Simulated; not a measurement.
# rock-salt TaN (0 0 1) on polar orthorhombic HfO2 (1 0 0), half a monolayer of Al at both interfaces (film strained to the substrate, faces as cut)

A periodic stack without vacuum, rock-salt TaN (0 0 1) on polar orthorhombic HfO2 (1 0 0), half a monolayer of Al at both interfaces (film strained to the substrate, faces as cut): substrate slab Hf24O48, film N30Ta30Al2, surface cells [[-1, 1], [-1, -1]] and [[-3, -1], [-1, -2]], film strained by +2.6 and +3.3 %, faces Hf/Hf and NTa/NTa as cut (like faces can put a slab off its formula).

The start was prepared with a machine-learned potential, and the result is one local minimum, with the in-plane cell held and forces under 0.04 eV/Å; the film can end far from its bulk form.

Computed with PBE (plane waves to 420 eV, PAW). No spin–orbit coupling; the runs are not spin-polarised; PBE gaps are too small against experiment. Its k-point mesh 4×4×1, Fermi–Dirac width 0.05 eV.

| Quantity | Result |
|---|---|
| interface area | 51.7 Å² |
| period | 31.51 Å |
| gaps between the outermost planes at the two interfaces | -0.10 and 0.06 Å |
| Hf–Ta contacts across the interfaces within 1.22 times the sum of covalent radii | 13, mean 3.44 Å |
| Al–O contacts across the interfaces within 1.22 times the sum of covalent radii | 6, mean 1.88 Å |
| Al–Hf contacts across the interfaces within 1.22 times the sum of covalent radii | 5, mean 3.26 Å |
| Hf–N contacts across the interfaces within 1.22 times the sum of covalent radii | 3, mean 2.20 Å |

```
CELL_PARAMETERS angstrom
      7.19156    -0.00103    -0.01893
     -0.04520     7.18422    -0.32114
     -0.68664     0.28111    31.53570
ATOMIC_POSITIONS crystal
  Hf 0.20707 0.94029 0.09092
  Hf 0.70367 0.38603 0.08690
  Hf 0.49725 0.68244 0.15648
  Hf 0.97641 0.19114 0.16670
  Hf 0.70824 0.91950 0.07191
  Hf 0.17935 0.40700 0.08467
  Hf 0.41874 0.17754 0.01647
  Hf 0.93517 0.64043 0.00339
  O  0.04682 0.91655 0.14609
  O  0.55062 0.39300 0.14290
  O  0.25153 0.66309 0.11088
  O  0.80823 0.13243 0.11118
  O  0.67692 0.16870 0.03877
  O  0.20749 0.66293 0.98982
  O  0.43491 0.42106 0.05554
  O  0.97300 0.83949 0.05528
  O  0.42508 0.89992 0.04396
  O  0.93798 0.45223 0.04863
  O  0.17624 0.15937 0.04721
  O  0.69420 0.78705 0.99770
  O  0.22920 0.20457 0.12762
  O  0.67356 0.67053 0.09989
  O  0.47815 0.94924 0.12856
  O  0.95657 0.44045 0.13248
  Hf 0.25988 0.92930 0.26104
  Hf 0.75831 0.38263 0.25947
  Hf 0.54164 0.67847 0.32909
  Hf 0.03138 0.17865 0.33628
  Hf 0.73958 0.89702 0.24408
  Hf 0.23547 0.41549 0.25044
  Hf 0.46179 0.16421 0.17646
  Hf 0.01918 0.66996 0.17362
  O  0.10621 0.90021 0.31888
  O  0.59902 0.39427 0.31497
  O  0.32156 0.65311 0.28087
  O  0.85663 0.12969 0.27880
  O  0.74550 0.12130 0.19774
  O  0.27731 0.57801 0.19283
  O  0.50495 0.34400 0.23125
  O  0.02343 0.83319 0.23116
  O  0.46644 0.90289 0.21348
  O  0.97500 0.42373 0.21732
  O  0.21027 0.15522 0.20948
  O  0.74269 0.70505 0.18857
  O  0.27676 0.19189 0.29285
  O  0.73365 0.65978 0.27622
  O  0.53718 0.94018 0.29702
  O  0.01919 0.43687 0.30500
  Hf 0.30077 0.94220 0.42517
  Hf 0.80324 0.40713 0.43651
  Hf 0.55858 0.70071 0.49254
  Hf 0.02876 0.16278 0.50809
  Hf 0.76767 0.91150 0.41499
  Hf 0.32375 0.40583 0.42461
  Hf 0.51814 0.16164 0.34300
  Hf 0.05438 0.65815 0.35041
  O  0.05010 0.87622 0.51546
  O  0.54646 0.43433 0.47193
  O  0.28087 0.67241 0.45926
  O  0.85220 0.13941 0.45441
  O  0.79736 0.09831 0.36328
  O  0.32401 0.58713 0.36957
  O  0.57232 0.33103 0.39815
  O  0.05073 0.85573 0.40314
  O  0.50519 0.90419 0.37980
  O  0.02252 0.42028 0.39462
  O  0.27021 0.16738 0.37733
  O  0.77990 0.68736 0.36468
  O  0.23709 0.17479 0.45963
  O  0.78946 0.68491 0.45192
  O  0.54407 0.93769 0.46099
  O  0.99562 0.44831 0.49364
  N  0.02045 0.90439 0.65028
  N  0.62895 0.07714 0.65057
  N  0.85766 0.49636 0.64915
  N  0.44339 0.67541 0.65216
  N  0.22841 0.29302 0.64928
  N  0.94076 0.19477 0.57277
  N  0.53807 0.38535 0.57785
  N  0.69779 0.76886 0.55242
  N  0.33854 0.99366 0.57558
  N  0.11738 0.59358 0.57807
  N  0.05093 0.95297 0.78817
  N  0.65219 0.09925 0.78907
  N  0.83189 0.51798 0.79183
  N  0.45252 0.72160 0.78840
  N  0.22464 0.33830 0.78763
  N  0.95765 0.18609 0.71434
  N  0.52743 0.42166 0.71782
  N  0.74784 0.80376 0.71847
  N  0.36638 0.00369 0.71566
  N  0.13391 0.57629 0.71545
  N  0.07368 0.95009 0.92593
  N  0.68817 0.11918 0.92961
  N  0.85797 0.51020 0.93802
  N  0.45997 0.72931 0.92688
  N  0.25066 0.34671 0.92355
  N  0.94983 0.23451 0.85625
  N  0.55426 0.45555 0.85547
  N  0.75208 0.85091 0.85497
  N  0.33695 0.02493 0.85320
  N  0.16679 0.61753 0.85442
  Ta 0.92213 0.19565 0.64341
  Ta 0.56519 0.38504 0.64950
  Ta 0.72335 0.78236 0.64815
  Ta 0.33112 0.98353 0.64763
  Ta 0.14253 0.62485 0.64699
  Ta 0.98596 0.88240 0.58168
  Ta 0.64338 0.05886 0.58343
  Ta 0.80490 0.51587 0.58280
  Ta 0.41726 0.71384 0.58208
  Ta 0.28289 0.26794 0.58378
  Ta 0.92906 0.23678 0.78373
  Ta 0.53613 0.39613 0.78622
  Ta 0.78116 0.80487 0.78575
  Ta 0.34924 0.04081 0.78430
  Ta 0.13514 0.63627 0.78585
  Ta 0.05929 0.89428 0.71874
  Ta 0.65623 0.13587 0.71983
  Ta 0.84191 0.49357 0.72050
  Ta 0.40426 0.71077 0.72090
  Ta 0.24269 0.28544 0.71961
  Ta 0.96758 0.22364 0.92064
  Ta 0.56319 0.39467 0.92353
  Ta 0.76673 0.82714 0.92459
  Ta 0.37936 0.05307 0.92572
  Ta 0.14177 0.64442 0.92269
  Ta 0.04804 0.90235 0.85696
  Ta 0.63663 0.13757 0.85909
  Ta 0.85342 0.54133 0.86341
  Ta 0.46723 0.75141 0.85956
  Ta 0.27579 0.31706 0.85539
  Al 0.15124 0.64150 0.51218
  Al 0.43353 0.78919 0.98796
```
